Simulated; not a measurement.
A periodic model of amorphous carbon (C120):

```
CELL_PARAMETERS angstrom
     10.65017     0.14532     0.19506
      0.14530    10.71303    -0.10540
      0.19496    -0.10544    10.30946
ATOMIC_POSITIONS crystal
  C  0.44805 0.26670 0.74868
  C  0.92101 0.06707 0.05259
  C  0.25040 0.04365 0.83583
  C  0.15513 0.31990 0.05721
  C  0.87109 0.62190 0.39559
  C  0.32133 0.57726 0.29631
  C  0.80891 0.39415 0.01072
  C  0.69937 0.39740 0.31693
  C  0.94068 0.21424 0.67326
  C  0.36874 0.00979 0.38281
  C  0.92069 0.62050 0.03954
  C  0.01263 0.14203 0.76274
  C  0.82078 0.39683 0.52611
  C  0.10320 0.33362 0.73846
  C  0.09395 0.57127 0.31083
  C  0.03138 0.01085 0.76687
  C  0.45273 0.14501 0.12911
  C  0.18147 0.76292 0.23844
  C  0.23708 0.03316 0.40307
  C  0.20853 0.43162 0.01368
  C  0.22583 0.36229 0.69406
  C  0.95746 0.16457 0.53958
  C  0.53061 0.27638 0.62987
  C  0.70642 0.40738 0.59206
  C  0.33979 0.44824 0.99775
  C  0.17988 0.58794 0.85628
  C  0.02674 0.05825 0.38410
  C  0.07293 0.15456 0.47024
  C  0.60016 0.47837 0.97485
  C  0.17118 0.82970 0.80818
  C  0.54887 0.35375 0.97989
  C  0.73112 0.18693 0.26497
  C  0.80324 0.83044 0.15772
  C  0.42589 0.12323 0.42260
  C  0.98642 0.94909 0.08586
  C  0.76795 0.01923 0.46305
  C  0.99120 0.56321 0.40199
  C  0.78645 0.61964 0.00253
  C  0.59728 0.36395 0.54125
  C  0.60560 0.23018 0.92786
  C  0.30077 0.71221 0.28081
  C  0.21161 0.52259 0.35155
  C  0.50848 0.18765 0.84613
  C  0.41843 0.34308 0.02183
  C  0.79989 0.07157 0.99295
  C  0.47301 0.06014 0.82933
  C  0.74931 0.29192 0.07294
  C  0.21213 0.45228 0.59079
  C  0.39183 0.85258 0.86433
  C  0.01456 0.52476 0.53556
  C  0.73685 0.91875 0.81533
  C  0.51905 0.58548 0.95772
  C  0.99384 0.51335 0.99236
  C  0.13274 0.11030 0.10489
  C  0.32806 0.21886 0.45489
  C  0.80699 0.33713 0.39894
  C  0.62470 0.79810 0.29761
  C  0.81847 0.21011 0.36417
  C  0.13239 0.97758 0.34664
  C  0.57734 0.70502 0.94357
  C  0.57847 0.36524 0.40309
  C  0.76107 0.94439 0.95018
  C  0.88043 0.10058 0.43084
  C  0.31497 0.27172 0.74959
  C  0.70153 0.72243 0.98944
  C  0.01277 0.16270 0.06660
  C  0.80611 0.96199 0.70656
  C  0.55245 0.12093 0.45188
  C  0.94090 0.39410 0.00997
  C  0.11637 0.62413 0.73628
  C  0.71410 0.30223 0.20005
  C  0.98732 0.70608 0.12449
  C  0.38641 0.56446 0.94697
  C  0.12556 0.51720 0.95580
  C  0.08109 0.75441 0.74650
  C  0.52717 0.71149 0.28726
  C  0.55268 0.58349 0.27629
  C  0.52382 0.81070 0.87666
  C  0.93464 0.83430 0.12257
  C  0.29728 0.64137 0.88049
  C  0.55975 0.99465 0.74766
  C  0.74031 0.84957 0.03537
  C  0.60568 0.88523 0.80689
  C  0.02517 0.29394 0.04201
  C  0.65323 0.08934 0.25518
  C  0.36262 0.22688 0.07988
  C  0.44136 0.51433 0.30067
  C  0.45497 0.39823 0.36649
  C  0.08960 0.67347 0.20919
  C  0.23575 0.17495 0.81169
  C  0.61583 0.04553 0.64103
  C  0.15595 0.89956 0.22918
  C  0.68318 0.53823 0.29008
  C  0.44027 0.90359 0.34808
  C  0.74610 0.75753 0.25523
  C  0.72080 0.18193 0.98710
  C  0.15004 0.96180 0.80840
  C  0.22800 0.21109 0.09103
  C  0.41011 0.77802 0.30443
  C  0.85522 0.69724 0.50852
  C  0.36887 0.98635 0.85634
  C  0.11906 0.55103 0.62315
  C  0.54817 0.10368 0.17912
  C  0.98478 0.34236 0.67532
  C  0.20963 0.15102 0.46445
  C  0.24364 0.43732 0.45881
  C  0.89445 0.74269 0.60962
  C  0.77502 0.62896 0.29949
  C  0.57403 0.15918 0.58233
  C  0.29149 0.77365 0.84951
  C  0.94137 0.93292 0.71839
  C  0.97240 0.80694 0.69230
  C  0.64407 0.02441 0.38395
  C  0.94109 0.42813 0.58336
  C  0.57552 0.90851 0.35104
  C  0.11238 0.97704 0.12552
  C  0.34506 0.34542 0.42894
  C  0.73760 0.99713 0.59380
  C  0.73396 0.49836 0.98369
  C  0.11137 0.21640 0.79902
```

Method: PBE-D3(BJ), scalar-relativistic without spin-orbit coupling (plane waves to 420 eV, PAW). Neutral PBE cell, which sets geometry, pressure and energy: sampling: a 2×2×2 Γ-centred mesh; Fermi-Dirac width 0.01 eV; collinear spin, started from moments on atoms. In the spin-polarised cell the level spacing at the Fermi energy can part levels of unlike spin.

Preparation: random packing, a CHGNet melt and quench, and a DFT relaxation. The hot cell started wider than the set density and was brought back towards it in steps. It is the lowest in DFT energy of 4 quenches. It is a model cell: composition and starting density were chosen by hand, and all elements were melted together. The geometry includes D3(BJ) dispersion. A short ab initio anneal came between quench and relaxation. Its density started from a set value of 1.94 and ended at 2.04 g/cm³. The quench (nominally 410 K/ps over its main leg) was far faster than any real one, so the model tends to hold more defects than a real film. A cell of this size samples the disorder only roughly. Volume and shape were free in the relaxation.

Problem. Give the pressure, the energy against reference phases and the spacing of the highest filled and lowest empty levels.

Solution. 
```yaml
Pressure on a 2×2×2 Γ-centred mesh: 0.03 GPa
Largest force and stress component on that mesh (the relaxation ran on one k-point at (1/4, 1/4, 1/4)): 0.19 eV/Å and 0.2 GPa
Energy relative to graphite (lowest mix at this level among the phases computed, not always the ambient ones): 636 meV/atom
Level spacing at the Fermi energy on a 2×2×2 Γ-centred mesh (PBE): within the smearing (under twice its width)
net_moment: 0.09 μB (unpaired spins of both signs, a broken-symmetry state)
```

Problem. At PBE and the zone centre, how localised are the states just below and above the Fermi level (participation number: the atoms over which a state spreads)?

Solution. The highest filled state is spread over 43.4 atoms' worth, largest on C72, with weights by element (charge in smoothed Voronoi cells) C 1.00. The lowest empty state is spread over 50.2 atoms' worth, largest on C9, with weights by element (charge in smoothed Voronoi cells) C 1.00.

The levels at the Fermi energy are partly filled. A closed spacing in one fast-quenched cell at PBE doesn't show the material to be a metal.

Bonds are counted up to C-C 1.74 Å.

A PBE run started with 1 μB on atoms that lack a bond or may hold spare charge kept moments and lay lower, so the cell was relaxed again with them.
